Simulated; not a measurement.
Consider KNbO3 (space group P4mm, No. 99).

```
CELL_PARAMETERS angstrom
      3.97534     0.00000     0.00000
      0.00000     3.97534     0.00000
      0.00000     0.00000     4.10753
ATOMIC_POSITIONS crystal
  Nb 0.50000 0.50000 0.45237
  K  0.00000 0.00000 0.93526
  O  0.50000 0.50000 0.90159
  O  0.50000 0.00000 0.40839
  O  0.00000 0.50000 0.40839
```

Calculations: r2SCAN (PAW; 500 eV plane waves; no spin-orbit coupling).

One change was made to it. Results:

| quantity | base | after |
|---|---|---|
| width of the top valence band | 1.43 eV | 1.35 eV |
| band gap | 2.00 eV | 2.03 eV |
| density | 4.60 g/cm³ | 4.74 g/cm³ |
| c/a ratio | 1.033 | 1.018 |

Q: Which of these changes matches the shifts?
A) pressure 45 GPa
B) pressure 4.2 GPa
C) pressure 1.8 GPa

A: B, pressure 4.2 GPa. For comparison, the density in the other runs: pressure 45 GPa gives 5.51 g/cm³; pressure 1.8 GPa gives 4.67 g/cm³.

Load acts through the strain it causes; cell and atoms are relaxed under it. Whether these cells are dynamically stable was not tested. Competing high-pressure phases were not computed. This is not the structure that KNbO3 has at room temperature and ambient pressure.
